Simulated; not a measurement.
# KI, response to strain

Start from KI in the rock salt structure (space group Fm-3m, No. 225).

```xyz
2
Lattice="0.0000 3.5912 3.5912 3.5912 0.0000 3.5912 3.5912 3.5912 0.0000" Properties=species:S:1:pos:R:3 pbc="T T T"
K      0.0000     0.0000     0.0000
I      3.5912     3.5912     3.5912
```

Cartesian axes are those of the cell as printed.

Strains are applied to the cell and any free atomic positions relax.

Calculations: Kohn–Sham DFT with the PBE functional, run with PAW and 420 eV plane waves, scalar-relativistic without spin-orbit coupling.

Notes on the quantities. energy relative to the base: free energy F.

```csv
uniaxial strain ε_zz (%),energy relative to the base (meV/atom)
0,0.0
0.5,0.1
1,0.3
1.5,?
2,1.3
2.5,1.9
3,2.7
```

Task: Fit ΔE = Aε² + Bε³ (ε in %) to the rows shown and predict the withheld row.

Result: Least squares on the printed values gives A = 0.351 and B = -0.017 meV/atom (largest residual 0.0 meV/atom); this predicts 0.7 meV/atom, and the run gives 0.7 meV/atom, in agreement.

No phonon test of stability was made.
